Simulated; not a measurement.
Structures of equal composition on the (111) surface of silicon: P on one of 4 surface atoms, no caps; P on one of 4 atoms under the surface, no caps. The slabs share one bottom face, and each structure is named by its start. These are constructed structures in small cells; real faces may alloy, dewet or reconstruct in larger ones, and not all known structures of the face are among them. Slabs of about 14 Å, Fermi-Dirac smearing of 0.025 eV. Bottom of the slabs: built like the top, H on every dangling bond, free. Relaxed from the named starts with such symmetry as they have, on meshes of like density; energies extrapolated to zero smearing; spin only where a row says so; no spin-orbit coupling, no U. Brackets mark spin-polarised runs, whose order is one that fits the cell. Where a second, spin-polarised start was run, the lower counts.

Computed with PBE (plane waves to 420 eV, PAW).

Put the candidates in order of energy per 1x1 cell, lowest first, for PBE.

P on one of 4 surface atoms, no caps (0.000 eV [spin, 1.0 μB a cell]), P on one of 4 atoms under the surface, no caps (0.164 eV (like top atoms buckled by 0.9 Å) [spin, 1.0 μB a cell], a narrow gap of 0.12 eV by band count)
